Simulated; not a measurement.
The starting structures come from a database of crystals and need not be the phases stable at ambient conditions.

Input:

```xyz
4
Lattice="1.7446 1.0073 7.3213 -1.7446 1.0073 7.3213 0.0000 -2.0145 7.3213" Properties=species:S:1:pos:R:3 pbc="T T T"
Cr     0.0000     0.0000    10.9819
S      0.0000     0.0000    19.5987
S      0.0000     0.0000     2.3652
Au     0.0000     0.0000     0.0000
```

The cell is strained (c stretched by 3 % at fixed volume); by PBEsol it stands under a pressure of -5.8 GPa.

Signs of the converged moments (0: under 0.4 μB), in the order of the atoms: + 0 0 0.

The collinear ferromagnetic order is imposed and was not compared with others. The moments are laid along axes of the conventional cell, in Cartesian components: c = (0.00, 0.00, 1.00); a = (1.00, 0.00, 0.00); a+2b = (0.00, 1.00, 0.00). Mesh 12×12×12, Fermi-Dirac width 0.05 eV; energies are free energies at that width, and shape anisotropy is left out.

Problem. Compute, with PBEsol with self-consistent spin-orbit coupling, the easy direction and the energies of the other directions.

Solution. Lowest: the basal plane (easy plane), with a and a+2b equal within the accuracy of the calculation. E(a) − E(c) = -0.24 meV a cell (-0.50 MJ/m³); E(a+2b) − E(c) = -0.24 meV a cell (-0.50 MJ/m³).
